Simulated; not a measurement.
Start of a relaxation of (AlN)4/(GaN)5 zinc blende (111) superlattice on SiC (AlN and GaN held in this type, which need not be the stable form):

```yaml
crystal:
  lattice:
    - [3.09703, 0.00000, 0.00000]
    - [-1.54851, 2.68210, 0.00000]
    - [0.00000, 0.00000, 23.67111]
  atoms:
    - { symbol: Al, position: [0.00000, 0.00000, 0.00000] }
    - { symbol: N, position: [0.00000, 0.00000, 0.08074] }
    - { symbol: Al, position: [0.33333, 0.66667, 0.10766] }
    - { symbol: N, position: [0.33333, 0.66667, 0.18840] }
    - { symbol: Al, position: [0.66666, 0.33333, 0.21531] }
    - { symbol: N, position: [0.66666, 0.33333, 0.29605] }
    - { symbol: Al, position: [0.00000, 0.00000, 0.32297] }
    - { symbol: N, position: [0.00000, 0.00000, 0.40371] }
    - { symbol: Ga, position: [0.33333, 0.66667, 0.43218] }
    - { symbol: N, position: [0.33333, 0.66667, 0.51758] }
    - { symbol: Ga, position: [0.66666, 0.33333, 0.54605] }
    - { symbol: N, position: [0.66666, 0.33333, 0.63146] }
    - { symbol: Ga, position: [0.00000, 0.00000, 0.65993] }
    - { symbol: N, position: [0.00000, 0.00000, 0.74534] }
    - { symbol: Ga, position: [0.33333, 0.66667, 0.77380] }
    - { symbol: N, position: [0.33333, 0.66667, 0.85921] }
    - { symbol: Ga, position: [0.66666, 0.33333, 0.88768] }
    - { symbol: N, position: [0.66666, 0.33333, 0.97309] }
```

The numbers are results of PBE (plane waves to 420 eV, PAW), not measurements. Scalar-relativistic, without spin–orbit coupling. Its k-point mesh 9×9×1, Fermi–Dirac width 0.01 eV.

Held fixed: cell quantities a, b, angles; free forces relaxed under 0.02 eV/Å.

Task: What does it relax into, and how much energy is released?

Result: The energy falls by 0.109 eV, and the end has space group P3m1, which the start had and the run cannot lower.

```yaml
crystal:
  lattice:
    - [3.09703, 0.00000, 0.00000]
    - [-1.54851, 2.68210, 0.00000]
    - [0.00000, 0.00000, 23.53097]
  atoms:
    - { symbol: Al, position: [0.00000, 0.00000, 0.99872] }
    - { symbol: N, position: [0.00000, 0.00000, 0.07962] }
    - { symbol: Al, position: [0.33333, 0.66667, 0.10702] }
    - { symbol: N, position: [0.33333, 0.66667, 0.18789] }
    - { symbol: Al, position: [0.66667, 0.33333, 0.21530] }
    - { symbol: N, position: [0.66667, 0.33333, 0.29618] }
    - { symbol: Al, position: [0.00000, 0.00000, 0.32342] }
    - { symbol: N, position: [0.00000, 0.00000, 0.40382] }
    - { symbol: Ga, position: [0.33333, 0.66667, 0.43444] }
    - { symbol: N, position: [0.33333, 0.66667, 0.51763] }
    - { symbol: Ga, position: [0.66667, 0.33333, 0.54778] }
    - { symbol: N, position: [0.66667, 0.33333, 0.63104] }
    - { symbol: Ga, position: [0.00000, 0.00000, 0.66120] }
    - { symbol: N, position: [0.00000, 0.00000, 0.74446] }
    - { symbol: Ga, position: [0.33333, 0.66667, 0.77462] }
    - { symbol: N, position: [0.33333, 0.66667, 0.85786] }
    - { symbol: Ga, position: [0.66667, 0.33333, 0.88818] }
    - { symbol: N, position: [0.66667, 0.33333, 0.97198] }
```
